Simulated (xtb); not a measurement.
xtb 6.7.1, GFN2-xTB: Hf(F)4(HNMe2) (C[NH](C)->[Hf]([F])([F])([F])[F]), 15 atoms. The geometry is a generated start, not checked to be a minimum at this level.

- run flags = --grad
- method = GFN2-xTB
- --acc = 1 (default)
- --etemp (K) = 300 (default)
- basis functions = 45
- valence electrons = 52

```xyz
15

Hf     0.8455     0.4522     1.4707
F      1.0921    -0.6244     2.9556
F     -0.9783     0.7583     1.6322
F      1.2815     2.2398     1.6789
F      2.4046     0.0527     0.5332
C      0.0105     0.8065    -1.1290
N      0.0995    -0.4860    -0.4213
C     -1.1506    -1.2498    -0.4872
H     -0.2748     0.6731    -2.1808
H     -0.7435     1.4323    -0.6341
H      0.9849     1.3145    -1.0790
H      0.8424    -1.0377    -0.8624
H     -1.4263    -1.4916    -1.5215
H     -1.9512    -0.6630    -0.0342
H     -1.0362    -2.1770     0.0790
```

Charge 0 and multiplicity 1 are set for this test and not shown to be the ground state.

One run each on 1 thread. Values of broydamp tried: 0.02, 0.05, 0.1, 0.2, 0.4 (default), 0.6, 0.8, 1.

Q: Predict the course of the SCC iterations along this series.

A: Fewest SCC iterations, within one of each other: 0.2 with 15, 0.4 (default) with 15, 0.6 with 16. The count rises to 24 at 0.02. All converge to one solution.

| broydamp | SCC iterations | end |
|---|---|---|
| 0.02 | 24 | same solution |
| 0.05 | 20 | same solution |
| 0.1 | 17 | same solution |
| 0.2 | 15 | same solution |
| 0.4 (default) | 15 | same solution |
| 0.6 | 16 | same solution |
| 0.8 | 20 | same solution |
| 1 | 20 | same solution |
